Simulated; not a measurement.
Data:

```xyz
3
Lattice="0.0000 2.5488 2.5105 2.5488 0.0000 2.5105 2.5488 2.5488 0.0000" Properties=species:S:1:pos:R:3 pbc="T T T"
Hf     0.0000     0.0000     0.0000
O      1.2744     1.2744     1.2553
O      3.8232     3.8232     3.7658
```

No spin polarisation.

Computed with plane-wave PAW DFT at the PBE level (unnamed code 420 eV), no spin-orbit coupling. k-mesh 11×11×11 (Γ-centred); smearing 0.05 eV (Fermi–Dirac).

Problem. What pressure (mean of the normal stresses, compression positive) does the calculation give?

Solution. 3.85 GPa.

Problem. What electron mass does the calculation give?

Solution. 1.2 mₑ along k, 0.73 mₑ across (at X).

Spin-orbit coupling, missing from the scalar runs, can matter with Hf. The levels and masses belong to the bands next to the band gap. The cells carry an imposed strain or load. Masses are band curvatures over ±0.01 Å⁻¹ around the edge. Along k means along the line from Γ to the band edge. Whether these cells are dynamically stable was not tested. The cell was made from HfO$_{2}$ in the fluorite structure (space group Fm-3m, No. 225) by this change: uniaxial strain ε_zz = −1.50 %. This is not the structure that HfO2 has at room temperature and ambient pressure.
